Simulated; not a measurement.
System: cubic perovskite RbCaF3 (cubic form, which distorts at low temperature). Method: r²SCAN+rVV10 (plane waves, PAW).

Run with plane-wave cutoff 560 eV, 8×8×8 k mesh, Fermi–Dirac smearing 0.01 eV, scalar-relativistic PAW data made under PBE.

Results at a series of volumes:

```
V (Å³/atom)  E − E_lowest (meV/atom)  P (GPa)
-----------  -----------------------  -------
16.297                         12.64     4.13
16.644                          5.40     2.59
16.990                          1.31     1.22
17.337                          0.00     0.00
17.684                          1.21    -1.09
18.031                          4.66    -2.07
18.377                         10.09    -2.94
```

Problem. Estimate the bulk modulus from the pressures at 16.990 and 17.684 Å³/atom, and compare it with a fit to all energies.

Solution. B = −V dP/dV. Between V = 16.990 and 17.684 Å³/atom, dP/dV = (-1.09 − (1.22))/(17.684 − 16.990) = -3.33 GPa per Å³/atom; at the midpoint 17.337 Å³/atom this gives B ≈ 57.7 GPa. The third-order Birch–Murnaghan fit gives V0 = 17.337 Å³/atom, B0 = 57.8 GPa, B′ = 4.6, which lies within 1 % of that estimate.

Note: the relaxation could not lower the start's symmetry, so the cell can be a saddle point above a distorted one.

The computed numbers hold no vibrational or temperature effects.

It cost roughly 80 core-seconds of CPU time.
